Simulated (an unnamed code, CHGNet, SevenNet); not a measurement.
# Hf2Si (I4/mcm, No. 140; start mp-9938): properties by level of theory

```tsv
level (code)	lattice parameter a (Å)	c axis length (Å)	enthalpy of formation (eV/atom)
CHGNet 0.3.0 (CHGNet)	6.443	5.443	-0.715
SevenNet-l3i5 (SevenNet)	6.585	5.183	-0.741
LDA (unnamed code)	6.448	5.104	-0.792
PBE (unnamed code)	6.583	5.194	-0.739
PBE-D3(BJ) (unnamed code)	6.518	5.143	-0.807
PBE-D4 (unnamed code)	6.547	5.166	-0.767
```

Caveats: the energies of CHGNet 0.3.0 hold corrections fitted to measured formation enthalpies (CHGNet 0.3.0); the relaxation could not lower the start's symmetry, so the cell can be a saddle point above a distorted one (CHGNet 0.3.0, SevenNet-l3i5, LDA, PBE, PBE-D3(BJ), PBE-D4). The unnamed code's density-functional and Hartree–Fock values are scalar-relativistic unless marked +SOC, with PAW data made under PBE.

The computed numbers hold no vibrational or temperature effects.

A start named mp-… is a Materials Project structure, which can be a computed phase never made.

The unnamed code is a quantum-chemistry and plane-wave program.
